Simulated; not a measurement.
Base system: SrO in the rock salt structure (space group Fm-3m, No. 225; a = 5.1949 Å).

Method: DFT with PBE, PAW potentials and a 420 eV plane-wave cutoff, no spin-orbit coupling.

Base values:

The volume per atom comes out as 17.52 Å³ and the smallest direct gap comes out as 3.42 eV. The band gap is 3.33 eV.

Now apply this change: hydrostatic tension (pressure −1 GPa).

**Question.** How does this affect the volume per atom, smallest direct gap and band gap?

**Answer.** The volume per atom grows by 0.22 Å³, from 17.52 Å³ to 17.74 Å³; the smallest direct gap goes up by 0.01 eV, from 3.42 eV to 3.43 eV; the band gap stays 3.33 eV.

Load acts through the strain it causes; cell and atoms are relaxed under it. No phonon test of stability was made.
